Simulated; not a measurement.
This input is the reference run, ZnS in the wurtzite structure (space group P6_3mc, No. 186), computed with PBE (PAW, no spin-orbit coupling):

Input:
```yaml
crystal:
  lattice:
    - [3.8452818382, 0, 0]
    - [-1.9226409191, 3.3301117566, 0]
    - [0, 0, 6.3052063705]
  atoms:
    - { symbol: Zn, position: [0.3333333333, 0.6666666667, 0.0002267873] }
    - { symbol: Zn, position: [0.6666666667, 0.3333333333, 0.5002267873] }
    - { symbol: S, position: [0.3333333333, 0.6666666667, 0.3747732127] }
    - { symbol: S, position: [0.6666666667, 0.3333333333, 0.8747732127] }
basis: { ecutwfc: 420, ecutrho_ratio: 4, xc_grid: 2, fft_grid_basis: typed }
kpoints: { mp_grid: { grid: [10, 10, 5] } }
hamiltonian:
  xc: pbe
  dispersion: none
  pseudopotentials: { kind: paw }
scf: { occupations: { method: fermi_dirac, width: 0.05 }, convergence: { dr2_threshold: 0.0000000004 } }
output: { forces: true, stress: true }
checkpoint: { write: state.ck, write_every: 1000 }
```

Q: Write the input for this change: uniaxial strain ε_xx = +1.20 %, all other strain components held at zero, atoms relaxed at fixed cell.

A: 
Input:
```yaml
crystal:
  lattice:
    - [3.8914252203, 0, 0]
    - [-1.9457126101, 3.3301117566, 0]
    - [0, 0, 6.3052063705]
  atoms:
    - { symbol: Zn, position: [0.3333333333, 0.6666666667, 0.0002267873] }
    - { symbol: Zn, position: [0.6666666667, 0.3333333333, 0.5002267873] }
    - { symbol: S, position: [0.3333333333, 0.6666666667, 0.3747732127] }
    - { symbol: S, position: [0.6666666667, 0.3333333333, 0.8747732127] }
basis: { ecutwfc: 420, ecutrho_ratio: 4, xc_grid: 2, fft_grid_basis: typed }
kpoints: { mp_grid: { grid: [10, 10, 5] } }
hamiltonian:
  xc: pbe
  dispersion: none
  pseudopotentials: { kind: paw }
scf: { occupations: { method: fermi_dirac, width: 0.05 }, convergence: { dr2_threshold: 0.0000000004 } }
relax: { f_tol: 0.005, max_steps: 50 }
output: { forces: true, stress: true }
checkpoint: { write: state.ck, write_every: 1000 }
```
This is the input that was run.

Stability against distortions was not tested.
